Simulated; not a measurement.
For SiO2 (model structure, started from the tetragonal ZrO2 type, P4₂/nmc, No. 137, 6 atoms in the cell; at both levels it relaxes into separate SiO2 layers stacked along c, with four-coordinated Si, so that c mostly reflects the weak binding between layers), PBEsol (plane waves, PAW) gives:

lattice parameter a: 2.821 Å
lattice parameter c: 8.621 Å
enthalpy of formation: -2.627 eV/atom

**Question.** What does PBE-D3(BJ) (plane waves, PAW) give for the same quantities?

**Answer.** 
- lattice constant a: 2.835 Å (increases by 0.5 %)
- lattice parameter c: 8.135 Å (drops by 5.6 %)
- formation enthalpy: -2.583 eV/atom (moves by +0.044 eV/atom)

Changes are worked out from the printed values.

Unless a cell is named, each level is at its own relaxed cell (PBEsol 11.43, PBE-D3(BJ) 10.90 Å³/atom).

The program's density-functional and Hartree–Fock values are scalar-relativistic unless marked +SOC, with PAW data made under PBE.

A model structure was made by putting elements into a prototype or built by hand; it is no filed structure, need not be a known phase, and can be a saddle point held by its symmetry.
